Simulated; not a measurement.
Starting geometry of a relaxation of a model of amorphous C36B24, as a machine-learned potential (CHGNet) left it. It is a model cell: composition and starting density were chosen by hand, and all elements were melted together.

```yaml
crystal:
  lattice:
    - [8.11468, 0.00000, 0.00000]
    - [0.00000, 8.11468, 0.00000]
    - [0.00000, 0.00000, 8.11468]
  atoms:
    - { symbol: C, position: [0.38299, 0.06888, 0.14718] }
    - { symbol: C, position: [0.79216, 0.27880, 0.15520] }
    - { symbol: C, position: [0.01976, 0.08555, 0.37863] }
    - { symbol: C, position: [0.63822, 0.41019, 0.48768] }
    - { symbol: C, position: [0.84740, 0.28724, 0.86064] }
    - { symbol: C, position: [0.14767, 0.67654, 0.57966] }
    - { symbol: C, position: [0.83844, 0.24026, 0.69596] }
    - { symbol: C, position: [0.22741, 0.00478, 0.62914] }
    - { symbol: C, position: [0.57770, 0.56048, 0.17375] }
    - { symbol: C, position: [0.58378, 0.24518, 0.43332] }
    - { symbol: C, position: [0.89889, 0.56445, 0.02166] }
    - { symbol: C, position: [0.54542, 0.10298, 0.13823] }
    - { symbol: C, position: [0.31538, 0.07481, 0.97785] }
    - { symbol: C, position: [0.61309, 0.10481, 0.96529] }
    - { symbol: C, position: [0.65296, 0.93170, 0.89085] }
    - { symbol: C, position: [0.48224, 0.11580, 0.49596] }
    - { symbol: C, position: [0.45030, 0.11353, 0.85942] }
    - { symbol: C, position: [0.37281, 0.88425, 0.65295] }
    - { symbol: C, position: [0.75976, 0.21750, 0.98508] }
    - { symbol: C, position: [0.97678, 0.83852, 0.82124] }
    - { symbol: C, position: [0.26214, 0.41454, 0.05212] }
    - { symbol: C, position: [0.16940, 0.99923, 0.43195] }
    - { symbol: C, position: [0.97841, 0.40654, 0.44515] }
    - { symbol: C, position: [0.15402, 0.31290, 0.95832] }
    - { symbol: C, position: [0.16313, 0.14073, 0.91601] }
    - { symbol: C, position: [0.38993, 0.63896, 0.41445] }
    - { symbol: C, position: [0.64685, 0.77054, 0.45957] }
    - { symbol: C, position: [0.88664, 0.07426, 0.66862] }
    - { symbol: C, position: [0.49767, 0.60131, 0.87805] }
    - { symbol: C, position: [0.83847, 0.58408, 0.66750] }
    - { symbol: C, position: [0.53039, 0.73115, 0.14432] }
    - { symbol: C, position: [0.04225, 0.42521, 0.28206] }
    - { symbol: C, position: [0.25787, 0.67207, 0.30116] }
    - { symbol: C, position: [0.93985, 0.72908, 0.35140] }
    - { symbol: C, position: [0.80531, 0.83196, 0.41038] }
    - { symbol: C, position: [0.48990, 0.59771, 0.71295] }
    - { symbol: B, position: [0.81916, 0.93811, 0.79907] }
    - { symbol: B, position: [0.12774, 0.78435, 0.40128] }
    - { symbol: B, position: [0.64986, 0.59849, 0.59456] }
    - { symbol: B, position: [0.98007, 0.59444, 0.51002] }
    - { symbol: B, position: [0.49704, 0.90901, 0.48302] }
    - { symbol: B, position: [0.88641, 0.66279, 0.85659] }
    - { symbol: B, position: [0.43629, 0.50711, 0.03217] }
    - { symbol: B, position: [0.01436, 0.69429, 0.70228] }
    - { symbol: B, position: [0.65657, 0.20195, 0.26294] }
    - { symbol: B, position: [0.35099, 0.00594, 0.33583] }
    - { symbol: B, position: [0.95350, 0.24888, 0.29204] }
    - { symbol: B, position: [0.75588, 0.47930, 0.12874] }
    - { symbol: B, position: [0.98337, 0.40859, 0.93584] }
    - { symbol: B, position: [0.57344, 0.57151, 0.38494] }
    - { symbol: B, position: [0.55102, 0.77794, 0.95939] }
    - { symbol: B, position: [0.34345, 0.68254, 0.60017] }
    - { symbol: B, position: [0.45708, 0.92272, 0.82714] }
    - { symbol: B, position: [0.82195, 0.38579, 0.57055] }
    - { symbol: B, position: [0.42719, 0.79860, 0.29654] }
    - { symbol: B, position: [0.07579, 0.01991, 0.77325] }
    - { symbol: B, position: [0.39095, 0.11059, 0.66775] }
    - { symbol: B, position: [0.88583, 0.99906, 0.48065] }
    - { symbol: B, position: [0.19860, 0.51011, 0.20318] }
    - { symbol: B, position: [0.95450, 0.58880, 0.20330] }
```

The numbers are results of PBE, scalar-relativistic without spin-orbit coupling (plane waves to 420 eV, PAW), not measurements. Sampling: one k-point at (1/4, 1/4, 1/4); Fermi-Dirac width 0.05 eV; no spin polarisation. The cell is held.

Neighbours within C-C 1.80 Å, C-B 1.92 Å, B-B 2.02 Å count as bonded.

Q: What does the relaxation do?

A: The energy falls by 114 meV/atom in 43 steps, and the largest force component goes from 2.75 to 0.018 eV/Å. The calculation finished and met its thresholds. Stress components of up to 7.9 GPa stay. Mean coordination at one set of cut-offs (metal atoms count anions alone where O, N, F or Cl are present): C 3.64 to 3.53, B 4.04 to 3.46. A later run seeded with moments lost them.

Q: Which 12 atoms move most, and how (Å, apart from the cell's own change and a common shift)?

A: 
```tsv
atom	dx	dy	dz
B42	-0.97	-0.52	0.08
B50	-0.36	-0.98	-0.28
C28	-0.89	0.33	-0.44
C26	-0.26	-0.94	-0.03
B46	-0.01	0.91	0.15
C10	0.64	-0.52	0.21
B52	-0.24	-0.78	-0.06
C22	0.12	0.77	0.19
B45	0.41	-0.68	0.04
C20	-0.07	0.69	-0.26
B39	-0.15	0.66	0.01
B55	0.38	-0.56	0.03
```
